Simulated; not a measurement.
**Response to strain in ZnGeP2**

Take ZnGeP2 in the chalcopyrite structure (space group I-42d, No. 122; a = 5.4243 Å, c = 10.7097 Å) as the base. Axes: x, y, z lie along a, b, c of the conventional cell.

Strains are applied to the cell and any free atomic positions relax.

The values are results of an electronic-structure code, PBEsol, PAW, cutoff 420 eV, without spin-orbit coupling, not measurements.

Notes on the quantities. energy relative to the base: free energy F; pressure: mean of the normal stresses, compression positive.

```csv
variant,electron mass,energy relative to the base,smallest direct gap,pressure
base,–,0 meV/atom,1.24 eV,0.0 kbar
uniaxial strain ε_xx = −3.00 %,"0.79 mₑ along x, 0.25 mₑ across (off the special points)",+7.4 meV/atom,1.19 eV,27.0 kbar
uniaxial strain ε_xx = −2.25 %,"0.82 mₑ along x, 0.25 mₑ across (off the special points)",+4.1 meV/atom,1.22 eV,19.8 kbar
uniaxial strain ε_xx = −1.50 %,"0.84 mₑ along x, 0.26 mₑ across (off the special points)",+1.8 meV/atom,1.25 eV,13.0 kbar
uniaxial strain ε_xx = −0.75 %,"0.89 mₑ along x, 0.26 mₑ across (off the special points)",+0.5 meV/atom,1.26 eV,6.3 kbar
```

Masses are band curvatures over ±0.01 Å⁻¹ around the edge. Whether these cells are dynamically stable was not tested. k-point labels follow each cell's own Brillouin zone.
